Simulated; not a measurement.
The starting structures come from a database of crystals and need not be the phases stable at ambient conditions.

## Evanescent states of SrS (Fm-3m, rock salt, 2 atoms a cell, 27.7 Å³ an atom) along the normal of (001)

Calculation: r2SCAN (plane waves, PAW).

No gap correction and no spin-orbit coupling; mid-gap is the computed energy nearest the middle.

Energies count from the valence-band top; κ is the least over a 8×8 mesh across the current.

```
E (eV)     κ (1/Å)  where
------  ----------  -----
0.07         0.068      Γ
0.23         0.114      Γ
0.38         0.142      Γ
0.53         0.164      Γ
0.68         0.180      Γ
0.82    (withheld)      Γ
0.97    (withheld)      Γ
1.12    (withheld)      Γ
1.27    (withheld)      Γ
1.43    (withheld)      Γ
1.57    (withheld)      Γ
1.73    (withheld)      Γ
1.88    (withheld)      Γ
2.02    (withheld)      Γ
2.17    (withheld)  off Γ
2.33         0.212  off Γ
2.48         0.186  off Γ
2.62         0.154  off Γ
2.77         0.111  off Γ
2.92         0.012  off Γ
```

**Question.** What belongs in the gaps?

**Answer.** 
- 0.82, κ (1/Å): 0.194
- 0.97, κ (1/Å): 0.204
- 1.12, κ (1/Å): 0.213
- 1.27, κ (1/Å): 0.220
- 1.43, κ (1/Å): 0.226
- 1.57, κ (1/Å): 0.230
- 1.73, κ (1/Å): 0.233
- 1.88, κ (1/Å): 0.236
- 2.02, κ (1/Å): 0.237
- 2.17, κ (1/Å): 0.233
